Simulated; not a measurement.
SiGe (model structure, started from the h-BN type, P6₃/mmc, No. 194, 4 atoms in the cell): formation enthalpy by level of theory

No measured value is used here.

```
level (code)         value (eV/atom)
-------------------  ---------------
PBE                   0.392
PBEsol                0.361
PBE-D3(BJ)            0.389
```

Each level is taken at its own relaxed cell. The program's density-functional and Hartree–Fock values are scalar-relativistic unless marked +SOC, with PAW data made under PBE.

A model structure was made by putting elements into a prototype or built by hand; it is no filed structure, need not be a known phase, and can be a saddle point held by its symmetry.

The program is a code for electronic structure.
